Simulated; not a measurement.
Start of a relaxation of ZrSe2 on ZrSe2 (ZrSe2 octahedral (1T)):

```yaml
crystal:
  lattice:
    - [3.75505, 0.00000, 0.00000]
    - [-1.87752, 3.25197, 0.00000]
    - [0.00000, 0.00000, 27.42000]
  atoms:
    - { symbol: Se, position: [0.66667, 0.33333, 0.32823] }
    - { symbol: Zr, position: [0.00000, 0.00000, 0.38585] }
    - { symbol: Se, position: [0.33333, 0.66667, 0.44347] }
    - { symbol: Se, position: [0.33333, 0.66667, 0.55653] }
    - { symbol: Zr, position: [0.00000, 0.00000, 0.61415] }
    - { symbol: Se, position: [0.66667, 0.33333, 0.67177] }
```

All values below come from PBE (plane waves to 420 eV, PAW). Spin–orbit coupling is left out. Its k-point mesh 9×9×1, Fermi–Dirac width 0.01 eV. A dipole correction is on.

Without a dispersion term the force test is met over a range of spacings. Held fixed: the whole cell; free forces relaxed under 0.012 eV/Å.

Task: What does it relax into, and how much energy is released?

Result: The energy falls by 0.158 eV, and the end has space group P-6m2, which the start had and the run cannot lower; the largest move of an atom within the cell is 0.639 Å (Se1).

```yaml
crystal:
  lattice:
    - [3.75505, 0.00000, 0.00000]
    - [-1.87752, 3.25197, 0.00000]
    - [0.00000, 0.00000, 27.42000]
  atoms:
    - { symbol: Se, position: [0.66667, 0.33333, 0.30494] }
    - { symbol: Zr, position: [0.00000, 0.00000, 0.36336] }
    - { symbol: Se, position: [0.33333, 0.66667, 0.42177] }
    - { symbol: Se, position: [0.33333, 0.66667, 0.57823] }
    - { symbol: Zr, position: [0.00000, 0.00000, 0.63664] }
    - { symbol: Se, position: [0.66667, 0.33333, 0.69506] }
```
